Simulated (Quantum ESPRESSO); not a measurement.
**Variants of one calculation on Hf (P1, 4 atoms in the cell)**

```yaml
crystal:
  lattice:
    - [3.18216, 0.00000, 0.00000]
    - [-1.59108, 2.75583, 0.00000]
    - [0.00000, 0.00000, 10.23863]
  atoms:
    - { symbol: Hf, position: [0.00994, 0.00369, 0.99935] }
    - { symbol: Hf, position: [0.99133, 0.99043, 0.49813] }
    - { symbol: Hf, position: [0.32636, 0.66666, 0.25199] }
    - { symbol: Hf, position: [0.67238, 0.33922, 0.75053] }
```

Base run A: PBE, GBRV 1.5 ultrasoft (PBE) pseudopotentials (Quantum ESPRESSO), self-consistent single point.

Its settings: ecutwfc = 40 Ry; ecutrho = 320 Ry; occupations = smearing; smearing = gaussian; degauss = 0.019992 Ry; potentials = {Hf: hf_pbe_v1.uspp.F.UPF}; K_POINTS = automatic 8 8 2 0 0 0; conv_thr = 1e-10 Ry; mixing_beta = 0.3.

The starting cell was generated: these elements placed on a structure prototype, without a prior relaxation; it need not be a known phase or ordering of this composition. Its atoms were displaced at random from the sites of space group no. 194.

ΔF is the free energy per atom less that of run A. 

Runs H sample the zone with one or two k-points, far too few for so small a cell.

Run A gave: pressure (GPa) 0.62; largest force (eV/Å) 0.131; k-points 68.

Runs:
- B: K_POINTS: automatic 8 8 2 0 0 0 → automatic 7 7 2 1 1 1
- C: nosym: default → true
- D: ecutrho: 320 Ry → 120 Ry
- E: degauss: 0.019992 Ry → 0.000146997 Ry
- F: ecutwfc: 40 Ry → 28 Ry; ecutrho: 320 Ry → 224 Ry
- G: degauss: 0.019992 Ry → 0.02205 Ry
- H: K_POINTS: automatic 8 8 2 0 0 0 → gamma
- I: mixing_ndim: default → 20
- J: mixing_beta: 0.3 → 0.1

Task: What does run H change against A?

Result: The free energy goes down by 625 meV/atom, the pressure goes from 0.62 to 37.67 GPa and the largest force goes from 0.131 to 0.320 eV/Å.

Task: What does run F change against A?

Result: The free energy rises by 56.1 meV/atom, the pressure goes from 0.62 to 1.36 GPa and the largest force moves little (0.131 to 0.130 eV/Å).

```json
[
 {"run": "A", "ΔF (meV/atom)": "0.00", "pressure (GPa)": "0.62", "largest force (eV/Å)": "0.131", "k-points": "68"},
 {"run": "B", "ΔF (meV/atom)": "4.2", "pressure (GPa)": "0.77", "largest force (eV/Å)": "0.126", "k-points": "147"},
 {"run": "C", "ΔF (meV/atom)": "0.00", "pressure (GPa)": "0.62", "largest force (eV/Å)": "0.131", "k-points": "68"},
 {"run": "D", "ΔF (meV/atom)": "2.7", "pressure (GPa)": "0.72", "largest force (eV/Å)": "0.137", "k-points": "68"},
 {"run": "E", "ΔF (meV/atom)": "19.9", "pressure (GPa)": "0.21", "largest force (eV/Å)": "0.131", "k-points": "68"},
 {"run": "F", "ΔF (meV/atom)": "56.1", "pressure (GPa)": "1.36", "largest force (eV/Å)": "0.130", "k-points": "68"},
 {"run": "G", "ΔF (meV/atom)": "-5.1", "pressure (GPa)": "0.65", "largest force (eV/Å)": "0.134", "k-points": "68"},
 {"run": "H", "ΔF (meV/atom)": "-624.6", "pressure (GPa)": "37.67", "largest force (eV/Å)": "0.320", "k-points": "1"},
 {"run": "I", "ΔF (meV/atom)": "0.00", "pressure (GPa)": "0.62", "largest force (eV/Å)": "0.131", "k-points": "68"},
 {"run": "J", "ΔF (meV/atom)": "0.00", "pressure (GPa)": "0.62", "largest force (eV/Å)": "0.131", "k-points": "68"}
]
```
